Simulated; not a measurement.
A calculation on HgF (I4/mmm, No. 139; mercury(I) fluoride, Hg₂F₂, in its known calomel-type structure, with the cell relaxed by the calculation) returned lattice constant a 3.636 Å, lattice parameter c 10.985 Å, equilibrium volume per atom 18.16 Å³/atom.

Problem. Which level of theory produced these numbers?
A) PBE-D3(BJ)
B) r²SCAN
C) r²SCAN-D4
D) PBE

Solution. C, r²SCAN-D4

The others give: PBE 3.893 Å, 10.896 Å, 20.64 Å³/atom; PBE-D3(BJ) 3.750 Å, 10.943 Å, 19.24 Å³/atom; r²SCAN 3.672 Å, 10.969 Å, 18.49 Å³/atom.

Unless a cell is named, each level is at its own relaxed cell (PBE 20.64, PBE-D3(BJ) 19.24, r²SCAN 18.49, r²SCAN-D4 18.16 Å³/atom).

Caveats: the relaxation could not lower the start's symmetry, so the cell can be a saddle point above a distorted one (PBE, PBE-D3(BJ), r²SCAN, r²SCAN-D4). The program's density-functional and Hartree–Fock values are scalar-relativistic unless marked +SOC, with PAW data made under PBE.
